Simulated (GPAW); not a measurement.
# How a calculation on FeCo (Pm-3m, 2 atoms in the cell) responds to its settings

```yaml
crystal:
  lattice:
    - [2.77600, 0.00000, 0.00000]
    - [0.00000, 2.77600, 0.00000]
    - [0.00000, 0.00000, 2.77600]
  atoms:
    - { symbol: Fe, position: [0.00000, 0.00000, 0.00000], spin: 4.0 }
    - { symbol: Co, position: [0.50000, 0.50000, 0.50000], spin: 3.0 }
```
(The spins are starting values, not results.)

Base run A: GPAW 25.7.0 with PBE, GPAW PAW datasets PBE (gpaw-data 1.0.1), self-consistent single point.

Its settings: spinpol = true; mode = pw; ecut = 850 eV; xc = PBE; kpts = 10 10 10; mesh shift (steps) = 0 0 0; occupations.name = fermi-dirac; occupations.width = 0.1 eV; nbands = -8; convergence.forces = 0.001 eV/Å; symmetry.symmorphic = false; symmetry.tolerance = 0.0005; maxiter = 120.

The starting cell comes from a database of computed structures (which also holds hypothetical and non-ambient phases and stackings), without a prior relaxation at this level. Its lattice was rescaled by a random factor within 2.5 % of one. The magnetic order is the one reached from the typed start; others were not searched systematically. In the base run, with a pressure of about 19 GPa the cell is away from its equilibrium volume at this level.

ΔF is the free energy per atom less that of run A. Absolute energies have different zeros for different potentials, functionals, Hubbard and dispersion terms and are not compared across them.

Run A gave: size of the net moment (μB/atom) 2.22.

Runs:
- B: mode: pw → lcao; ecut: 850 eV → default; nbands: -8 → default; h: default → 0.2 Å; basis: default → szp(dzp) [PBE, LCAO szp(dzp)]
- C: mode: pw → lcao; ecut: 850 eV → default; nbands: -8 → default; h: default → 0.2 Å; basis: default → sz(dzp) [PBE, LCAO sz(dzp)]
- D: mode: pw → fd; ecut: 850 eV → default; h: default → 0.2 Å [PBE, real-space grid]

Task: What does run B change against A?

Result: The free energy rises by 1.93 eV/atom and the size of the net moment moves little (2.22 to 2.21 μB/atom).

Task: What does run C change against A?

Result: The free energy goes up by 4.59 eV/atom and the size of the net moment goes from 2.22 to 2.09 μB/atom.

```json
[
 {"run": "A", "ΔF (meV/atom)": "0.00", "size of the net moment (μB/atom)": "2.22"},
 {"run": "B", "ΔF (meV/atom)": "1931.9", "size of the net moment (μB/atom)": "2.21"},
 {"run": "C", "ΔF (meV/atom)": "4588.8", "size of the net moment (μB/atom)": "2.09"},
 {"run": "D", "ΔF (meV/atom)": "-177.7", "size of the net moment (μB/atom)": "2.21"}
]
```

The lower energy of run D is mostly a discretisation error of its coarse real-space grid (12 points along each cell edge), not a better ground state. Runs B and C use the same grid spacing, but their much larger rises come from their small basis sets.

Left out of this page: 1 run of the series stopped by limits of time or memory.
